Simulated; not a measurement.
**Formation energies oxides: r2SCAN from PBE**

Each is the energy of the compound less that of its elements in their usual solids (graphite, black P, α-B, solid Br, I and Hg) or diatomic gases, per atom. Values in eV/atom. Rows that turn metallic or change their spin order or moment between the two levels are left out.

Computed with an electronic-structure code (plane waves, PAW), the program's default PAW set, cutoff 420 eV, 500 eV for r2SCAN. The structures are at rest with PBE; other levels are single points on them. Neutral cells; Fermi-Dirac smearing of at most 0.10 eV in the solids, energies taken to zero width. The lattices are those relaxed with PBE, so at other levels the solids can be strained, which adds to the spread. A dispersion term (D3(BJ), or D4 for r2SCAN) was computed beside these levels and is taken off wherever the name lacks it. Nuclei at rest; no vibrational terms. The runs are scalar-relativistic, without spin-orbit coupling. The d electrons get no Hubbard U. Runs with 4f elements can settle in higher electronic states, so these values are less sure. No search over spin orders was made beyond those shown. † marks rows with a model cell or a structure that isn't matched here to a measured phase.
- Where moments are parallel, another order may lie lower (row 2).
- Nb or Ti keeps d electrons in rows 3, 4 and 6, which were run without spin, so a magnetic state may lie lower.
- A relaxation runs on a coarser mesh than the energies (row 2).

```json
[
 {"system": "1. Mg3SnO (anti-perovskite) †", "spin state with PBE": "solids without spin", "PBE": "-1.03", "r2SCAN": "___"},
 {"system": "2. GaCu3(OH)6Cl2 (R-3m) †", "spin state with PBE": "GaCu3(OH)6Cl2: parallel moments", "PBE": "-0.94", "r2SCAN": "-1.07"},
 {"system": "3. LiNb2O4 (spinel) †", "spin state with PBE": "solids without spin", "PBE": "-2.30", "r2SCAN": "-2.48"},
 {"system": "4. Mg3TiNO3 (P4/mmm) †", "spin state with PBE": "solids without spin", "PBE": "-2.33", "r2SCAN": "-2.61"},
 {"system": "5. CeO2 (fluorite)", "spin state with PBE": "no moments", "PBE": "-3.43", "r2SCAN": "-3.72"},
 {"system": "6. MgTiNO (P4/nmm) †", "spin state with PBE": "solids without spin", "PBE": "-2.14", "r2SCAN": "-2.40"},
 {"system": "7. CdIn2O4 (spinel) †", "spin state with PBE": "solids without spin", "PBE": "-1.43", "r2SCAN": "-1.69"},
 {"system": "8. SrVHO2 (P4/mmm) †", "spin state with PBE": "SrVHO2: moments up on 1 and down on 1 atoms", "PBE": "-1.97", "r2SCAN": "-2.29"}
]
```

Task: Use a least-squares line through the complete rows, the r2SCAN value on the PBE value, to estimate the missing value.

Result: With x = the PBE value and y = the r2SCAN value, the seven complete rows give Σx = -14.54, Σy = -16.26, Σx² = 33.8728, Σxy = 37.6147. The slope is b = (nΣxy − ΣxΣy)/(nΣx² − (Σx)²) = 1.046 and the intercept a = (Σy − bΣx)/n = -0.150 eV/atom. The fitted rows themselves scatter about the line by 0.05 eV/atom (root mean square; median size 0.04), most for row 8 (-0.08). For row 1, x = -1.03 gives y = -0.150 + (1.046) × (-1.03) = -1.23 eV/atom. The run itself gives -1.16 eV/atom, so the line misses by 0.07 eV/atom.

The program is an electronic-structure code.
